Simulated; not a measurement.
CdSe: band gap against strain

CdSe (zinc blende, F-43m, 29.739 Å³/atom at rest) under an equal strain ε in the (111) plane with the normal axis free, as in a coherent film. PBE in a plane-wave DFT program (PAW, default set), 420 eV, 9×9×9 Γ-centred mesh, Fermi-Dirac smearing 0.05 eV; ions are relaxed within the symmetry of each cell. Gaps are the smallest over the k-mesh and a band path, without spin-orbit coupling; in all rows the valence edge lies at Γ and the conduction edge at Γ.

Here s stands for strain and Eg for gap.

| strain (%) | gap (eV) |
|---|---|
| -2.50 | ? |
| -1.25 | 0.489 |
| -0.83 | 0.492 |
| -0.42 | 0.494 |
| 0.00 | 0.494 |

Taking a straight line for Eg over the 4 complete rows: Means: s -0.62500, Eg 0.4923. About the means, the sum of products is 0.0035350 and the sum of squares of s is 0.86530; the slope is their ratio. Least squares gives Eg = 0.4948 + 0.00409·s. Residuals (row less fit): -0.0007, 0.0006, 0.0009, -0.0008; standard error 0.0011 (degrees of freedom: 2). Over these rows the gap moves by 0.41 ± 0.1 eV per unit strain.

### Question
What does the fit predict for Eg at s = -2.50, and how far is the calculated value from it?

### Answer
Eg = 0.4948 + 0.00409 × (-2.50) = 0.4846 eV. The calculation gives 0.467 eV, 0.0176 eV below the prediction (65.2 % of the range of Eg in the table). The row lies outside the fitted rows, so this is an extrapolation. From the scatter of the fitted rows alone, a prediction at this place has a standard error of 0.0025 eV, so the miss is 7.0 times that.

One order more, fitted to all 7 runs of the series, follows each within 0.001, so the miss is the next term of a smooth law. CdSe stands in this structure, whereas wurtzite is the usual form. Spin-orbit coupling is left out, which can shift this property for CdSe. Rows are the converged runs of the series near zero and its far end; series whose fitted rows scatter by over a few per cent of the range, as at a crossing or softening among them, aren't shown in this form. Most that stay on the fit to the last digits aren't either.
